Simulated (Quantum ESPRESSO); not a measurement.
## Short convergence ladders for a (100) slab of YB2 (cut from a parent of space group no. 191; 6 atoms in the cell)

```yaml
crystal:
  lattice:
    - [3.31734, 0.00000, 0.00000]
    - [0.00000, 3.88181, 0.00000]
    - [0.00000, 0.00000, 18.78821]
  atoms:
    - { symbol: Y, position: [0.25000, 0.00000, 0.42355] }
    - { symbol: B, position: [0.75000, 0.50000, 0.47452] }
    - { symbol: B, position: [0.75000, 0.50000, 0.37257] }
    - { symbol: Y, position: [0.75000, 0.00000, 0.57646] }
    - { symbol: B, position: [0.25000, 0.50000, 0.62743] }
    - { symbol: B, position: [0.25000, 0.50000, 0.52548] }
```

Base method: LDA (PZ), GBRV 1.5 ultrasoft (LDA) pseudopotentials (plane waves; Quantum ESPRESSO 7.5).

Base settings: ecutwfc = 40 Ry; ecutrho = 320 Ry; occupations = smearing; smearing = fermi-dirac; degauss = 0.0073499 Ry; potentials = {Y: y_lda_v1.4.uspp.F.UPF, B: b_lda_v1.4.uspp.F.UPF}; K_POINTS = automatic 5 4 1 0 0 0; conv_thr = 1e-11 Ry; mixing_beta = 0.2.

The count of work is k-points × plane waves × bands × iterations; it is no time. Core times come from one kind of shared machine, to one figure; runs under 30 s give none.

**The vacuum**

The mesh stays at the base's, so the ladder's end is converged at best in this setting alone.

Only quantities that move along the ladder and can be compared are tabulated.

| vacuum between outermost atoms (Å) | free energy less the last step's (meV/atom) | largest difference of a force vector from the last step's (eV/Å) |
|---|---|---|
| 3.0 | -44.19 | 0.636 |
| 5.0 | -3.63 | 0.048 |
| 14.0 | 0.02 | 0.000 |
| 30.0 | 0.00 | 0.000 |

Smallest vacuum between outermost atoms (Å) that holds the forces within 0.02 eV/Å of the last step, with all finer ones: 14.0; the step before is off by 0.048 eV/Å.

Smallest vacuum between outermost atoms (Å) that holds the free energy within 5 meV/atom of the last step, with all finer ones: 5.0; the step before is off by 44 meV/atom.

**The k-point mesh**

Only quantities that move along the ladder and can be compared are tabulated.

```tsv
K_POINTS	free energy less the last step's (meV/atom)	largest difference of a force vector from the last step's (eV/Å)	count of work / last	core time / last (rough)
automatic 2 2 1 0 0 0	12.09	0.782	0.025	0.1
automatic 3 3 1 0 0 0	19.13	0.082	0.027	0.10
automatic 5 4 1 0 0 0	-5.53	0.072	0.053	0.1
automatic 26 22 1 0 0 0	0.00	0.000	1.0	1
```

Coarsest K_POINTS that holds the free energy within 5 meV/atom: not settled: the last two steps still differ by 5.5 meV/atom, over half the tolerance, so the ladder does not show it.

Coarsest K_POINTS that holds the forces within 0.02 eV/Å: not settled: the last two steps still differ by 0.072 eV/Å, over half the tolerance, so the ladder does not show it.

On the base run: the starting cell comes from a database of computed structures (which also holds hypothetical and non-ambient phases and stackings), without a prior relaxation at this level. The slab is cut from that crystal, and its faces are unrelaxed. Its lattice was rescaled by up to half a per cent. Spin polarisation is off, though cut faces can carry moments; the slab shows no gap. In the base run, forces exceed 1 eV/Å. Without a gap this mesh is coarse (it stands for a supercell whose shortest in-plane vector is 16 Å).
